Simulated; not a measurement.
# Convergence series on PbSe (Fm-3m, 2 atoms in the cell)

```
CELL_PARAMETERS angstrom
      0.00000     3.13564     3.13564
      3.13564     0.00000     3.13564
      3.13564     3.13564     0.00000
ATOMIC_POSITIONS crystal
  Pb 0.00000 0.00000 0.00000
  Se 0.50000 0.50000 0.50000
```

Method: HSE06, default PAW files made with PBE (plane waves).

The starting cell comes from a database of computed structures (which also holds hypothetical and non-ambient phases and stackings), without a prior relaxation at this level. Its lattice was rescaled by a random factor within 2.5 % of one. Spin-orbit coupling is off. The program's pressure includes its estimate of the finite-basis (Pulay) stress. The gap is left out for the odd meshes: they miss the L point, where the band edges of PbSe lie, and so overestimate it.

Held fixed: basis.ecutwfc = 420 eV; hamiltonian.xc = hse06; hamiltonian.pseudopotentials = {kind: paw} (the program's default PAW files); scf.occupations.method = fermi_dirac; scf.occupations.width = 0.05 eV.

ΔF is the free energy per atom less that of the last row (6 6 6).

These are the values that this program gave, and no reference.

```
kpoints.mp_grid.grid  ΔF (meV/atom)  pressure (GPa)  gap on the mesh (eV)  k-points  iterations
--------------------  -------------  --------------  --------------------  --------  ----------
2 2 2                         635.1            4.27                 0.948         3          19
3 3 3                         -43.1           -2.92                     –         4          13
4 4 4                           5.2           -2.18                 0.949         8          14
5 5 5                          -2.2           -2.28                     –        10          13
6 6 6                          0.00           -2.23                 0.944        16          14
```

Pressure within 0.1 GPa of the last row: from kpoints.mp_grid.grid = 4 4 4 on; the one before it is off by 0.70 GPa.

Gaps are taken between levels on the mesh.

Keys are those of the program.
